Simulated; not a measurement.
Base system: BP in the zinc blende structure (space group F-43m, No. 216; a = 4.491 Å).

Level of theory: LDA (PAW, no SOC).

For the base:

```
Item                            Result
-----------------------------  -------
Smallest direct gap            3.43 eV
Width of the top valence band  5.67 eV
```

Perturbation: the cell is scaled by 1.0250 in all directions, atoms relaxed at fixed cell.

**Question.** How does this affect the smallest direct gap?

**Answer.** The smallest direct gap drops by 0.112 eV, from 3.43 eV to 3.31 eV.

**Question.** Predict the mean deformation potential ΔEg/Δln V of the fundamental gap, which is indirect (Γ to a point on the Γ–X line).

**Answer.** For the indirect fundamental gap, ΔEg/Δln V comes out as +1.2 eV: this gap widens on expansion, while the direct gap at Γ shrinks.

**Question.** What happens to the energy relative to the base?

**Answer.** The energy grows by 33 meV/atom.

**Question.** Estimate the effect on the width of the top valence band.

**Answer.** The width of the top valence band drops by 0.42 eV (5.67 eV → 5.25 eV).

The cells carry an imposed strain or load. No phonon test of stability was made.
